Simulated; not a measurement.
Functionals compared on O on the 1x1 (10-10) surface of wurtzite AlN (cut with top plane Al + N), one in a 2x1 cell, started at the site 'top Al', in the program (plane waves, PAW). The structure was relaxed with PBE; the other rows are single points on it, each with its references at the same level. Cutoff 420 eV (500 eV for r2SCAN). The points keep PBE's geometry, so the relaxation of a polaron and the settling of charge on one site are left out.

Model: 33-atom slab, 8.9 Å thick at the start under the adsorbate (thin: gaps and levels are the slab's own), 3x4x1 mesh, Fermi-Dirac 0.01 eV, dipole correction, 16 atoms held, the rest relaxed; held to the start's symmetry, so lower structures may exist; spin-polarised, no spin-orbit, no U, no dispersion correction. The total moment ended at zero, but local moments of opposite sign remain (absolute magnetisation 1.93 μB). These notes are the PBE run's. RPBE: The program's check for a lower electronic state was not made. r2SCAN: The program's check for a lower electronic state was not made. Adsorption energies are against ½ O2(g). A negative adsorption energy means that the adsorbate is more stable on the surface than in its reference. The rows end in different magnetic states: in PBE and r2SCAN local moments of opposite sign cancel, while in RPBE they are parallel. So the differences between RPBE and the other rows mix the functional with the magnetic state.

```csv
functional,adsorption energy (eV),magnetic moment of the cell (μB)
PBE,0.45,0.00
RPBE,0.46,2.00
r2SCAN,0.02,0.00
```

The program is a quantum-chemistry and plane-wave code.
